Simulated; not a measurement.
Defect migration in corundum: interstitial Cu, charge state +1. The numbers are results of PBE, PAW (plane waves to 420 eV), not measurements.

Settings: 120 host sites, the relaxed PBE lattice, the Γ point alone, smearing 0.01 eV, spin-restricted, no image-charge correction. Static, classical nuclei. The charge state is imposed; whether it is stable for some Fermi level was not computed. Sites that were not tried may lie lower.

Barriers: single points on a 2×2×2 k-point mesh shifted by half a step along c at the bands' geometries.

A. several atoms move together, Cu the farthest; the atom moves 2.57 Å along (0.32, 0.61, -0.01) of the unit cell; at the end the Cu atom holds a host Al site and a host atom stands off its site; the moving atom starts with neighbours 2 Al at 2.21; 6 O at 2.09 Å and ends with Al at 2.21, Al at 2.35; O at 1.94, O at 1.97, O at 2.06, O at 2.09, O at 2.27, O at 2.34 Å; saddle order not checked.
B. several atoms move together, Cu the farthest; the atom moves 1.86 Å along (-0.04, -0.08, -0.14) of the unit cell; at the start the Cu atom holds a host Al site and a host atom stands off its site; at the end the Cu atom holds a host Al site and a host atom stands off its site; the moving atom starts with neighbours Al at 2.21, Al at 2.35; O at 1.94, O at 1.97, O at 2.06, O at 2.09, O at 2.27, O at 2.34 Å and ends with Al at 2.21, Al at 2.35; O at 1.94, O at 1.97, O at 2.06, O at 2.09, O at 2.27, O at 2.34 Å; the start lies 0.98 eV above the lowest site run; saddle order not checked, on a symmetry element.
C. one Cu atom jumps by itself; the atom moves 3.52 Å along (0.33, 0.66, 0.17) of the unit cell; the moving atom starts with neighbours 2 Al at 2.21; 6 O at 2.09 Å and ends with 2 Al at 2.21; 6 O at 2.09 Å; saddle order not checked.

A band can be held on a symmetry element, so unchecked saddle points there may be too high.

Q: Rank these by forward barrier (lowest first), as PBE, PAW gives it.

A: B (1.50 eV), A (1.67 eV), C (2.32 eV)
